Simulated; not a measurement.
# ZnCu2SnS4, response to strain

Consider ZnCu2SnS4 (space group I-4, No. 82; a = 5.374 Å, c = 10.755 Å).

Strains are applied to the cell and any free atomic positions relax.

Computed with PBEsol (PAW, no SOC).

Notes on the quantities. energy relative to the base: free energy F.

```json
[
 {"isotropic strain (%)": "-3", "energy relative to the base (meV/atom)": "44.0"},
 {"isotropic strain (%)": "-2.25", "energy relative to the base (meV/atom)": "24.0"},
 {"isotropic strain (%)": "-1.5", "energy relative to the base (meV/atom)": "10.4"},
 {"isotropic strain (%)": "-0.75", "energy relative to the base (meV/atom)": "?"},
 {"isotropic strain (%)": "0", "energy relative to the base (meV/atom)": "0.0"}
]
```

**Question.** Fit ΔE = Aε² + Bε³ (ε in %) to the rows shown and predict the withheld row.

**Answer.** Least squares on the printed values gives A = 4.32 and B = -0.19 meV/atom (largest residual 0.0 meV/atom); this predicts 2.5 meV/atom, and the run gives 2.5 meV/atom, in agreement.

No phonon test of stability was made. All final runs are without spin polarisation.
